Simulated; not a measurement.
Take GaAgS2 in the chalcopyrite structure (space group I-42d, No. 122; a = 5.6513 Å, c = 10.4988 Å) as the base. Axes: x, y, z lie along a, b, c of the conventional cell.

The values are results of PBEsol (PAW; 420 eV plane waves; spin-orbit coupling left out), not measurements.

Perturbation: the cell is scaled by 1.0046 in all directions; the atoms relax in the strained cell.

Predict the stress tensor and what it implies for the stiffness.

Stress of the strained cell less that of the base (GPa, compression positive):
```
  -0.98    0.00    0.00
   0.00   -0.98    0.00
   0.00    0.00   -0.94
```

Then B = −ΔP/(ΔV/V₀) with ΔV/V₀ = 0.0139 gives secant stiffness values (nonlinear terms included at this strain): B (at held cell shape, above the free-shape value) ≈ 70 GPa.

Whether these cells are dynamically stable was not tested.
